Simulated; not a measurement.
Band structure of Ti₂Cu (I4/mmm, 3 atoms in the cell).

```
Ti2Cu
1.0
   -1.48697     1.48697     5.40636
    1.48697    -1.48697     5.40636
    1.48697     1.48697    -5.40636
Ti Cu
2 1
Direct
  0.66136   0.66136   0.00000
  0.33864   0.33864   0.00000
  0.00000   0.00000   0.00000
```

Method of the run: PBEsol, PAW files made with PBE (plane waves).

Settings: basis.ecutwfc = 420 eV; kpoints.mp_grid.grid = 11 11 11; hamiltonian.xc = pbesol; hamiltonian.pseudopotentials = {kind: paw} (an earlier, softer set of the program's PAW files); scf.occupations.method = fermi_dirac; scf.occupations.width = 0.136 eV; kpoints.band_path.npoints = 8.

The starting cell comes from a database of computed structures (which also holds hypothetical and non-ambient phases and stackings), without a prior relaxation at this level. Its lattice was rescaled by a random factor within 2.5 % of one. Spin polarisation is off.

Levels in eV from the Fermi level, bands 18 to 25:
| point | 18 | 19 | 20 | 21 | 22 | 23 | 24 | 25 |
|---|---|---|---|---|---|---|---|---|
| Γ | -2.95 | -2.72 | -1.33 | -0.81 | 0.44 | 1.33 | 1.33 | 2.09 |
| X | -2.07 | -1.63 | -1.45 | -0.70 | -0.67 | 1.42 | 1.85 | 2.39 |
| Y | -2.05 | -1.57 | -1.48 | -0.81 | -0.69 | 1.34 | 1.86 | 2.38 |
| S | -2.85 | -1.53 | -1.46 | -0.34 | -0.13 | 0.36 | 0.80 | 0.90 |
| Z | -2.95 | -2.72 | -1.08 | -0.68 | 0.27 | 0.94 | 0.94 | 2.24 |
| S1 | -2.85 | -1.53 | -1.46 | -0.34 | -0.13 | 0.36 | 0.80 | 0.90 |
| N | -2.95 | -1.74 | -1.18 | -0.58 | 0.21 | 0.50 | 0.63 | 0.86 |
| P | -2.04 | -1.46 | -1.39 | -1.39 | 0.39 | 0.39 | 1.97 | 2.62 |
| Y1 | -2.05 | -1.57 | -1.48 | -0.81 | -0.69 | 1.34 | 1.86 | 2.38 |

Bands cross the Fermi level along this path, so the cell is metallic at this level.

Keys are those of the program.
